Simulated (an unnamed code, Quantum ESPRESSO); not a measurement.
An unnamed-code input for a self-consistent single point of ScCoC2 (P4/nmm, 8 atoms in the cell) (DFT, PBEsol, plane waves, PAW files made with PBE):

Unnamed-code input:
```yaml
crystal:
  lattice:
    - [3.236642, 0.000000, 0.000000]
    - [0.000000, 3.236642, 0.000000]
    - [0.000000, 0.000000, 6.953396]
  atoms:
    - { symbol: Sc, position: [0.500000, 0.000000, 0.654330] }
    - { symbol: Sc, position: [0.000000, 0.500000, 0.345670] }
    - { symbol: Co, position: [0.500000, 0.500000, 0.000000] }
    - { symbol: Co, position: [0.000000, 0.000000, 0.000000] }
    - { symbol: C, position: [0.000000, 0.500000, 0.850130] }
    - { symbol: C, position: [0.500000, 0.000000, 0.149870] }
    - { symbol: C, position: [0.500000, 0.000000, 0.346700] }
    - { symbol: C, position: [0.000000, 0.500000, 0.653300] }
kpoints:
  mp_grid: { grid: [9, 9, 4] }
hamiltonian:
  xc: pbesol
  pseudopotentials: { paw: { folder: ./paw }, kind: paw }
scf:
  occupations: { method: gaussian, width: 0.1 eV }
output:
  forces: true
  eigenvalues: true
  stress: true
```

Task: Write the same calculation as an input for Quantum ESPRESSO.

Result: One input that does it (others would too):

```fortran
&CONTROL
    calculation = 'scf'
    prefix = 'pwscf'
    outdir = './tmp'
    pseudo_dir = './'
    tprnfor = .true.
    tstress = .true.
/
&SYSTEM
    ibrav = 0
    nat = 8
    ntyp = 3
    ecutwfc = 50
    ecutrho = 400
    occupations = 'smearing'
    smearing = 'gaussian'
    degauss = 0.0073499
/
&ELECTRONS
    conv_thr = 1.0d-9
    mixing_beta = 0.4
/
ATOMIC_SPECIES
Sc    44.9559  sc_pbesol_v1.uspp.F.UPF
Co    58.9332  co_pbesol_v1.2.uspp.F.UPF
C     12.0110  c_pbesol_v1.2.uspp.F.UPF
CELL_PARAMETERS {bohr}
   6.116366944     0.000000000     0.000000000
   0.000000000     6.116366944     0.000000000
   0.000000000     0.000000000    13.140014076
ATOMIC_POSITIONS {crystal}
Sc    0.500000000    0.000000000    0.654330000
Sc    0.000000000    0.500000000    0.345670000
Co    0.500000000    0.500000000    0.000000000
Co    0.000000000    0.000000000    0.000000000
C     0.000000000    0.500000000    0.850130000
C     0.500000000    0.000000000    0.149870000
C     0.500000000    0.000000000    0.346700000
C     0.000000000    0.500000000    0.653300000
K_POINTS {automatic}
9 9 4  0 0 0
```

Basis, cutoffs, solver keys and any potentials are the target program's own. This input uses DFT, PBEsol, plane waves, GBRV 1.5 ultrasoft (PBESOL) pseudopotentials.

The starting cell comes from a database of computed structures (which also holds hypothetical and non-ambient phases and stackings), without a prior relaxation at this level. Its lattice was rescaled by a random factor within 2.5 % of one. For this run, on top of that: lattice scaled by 0.98.
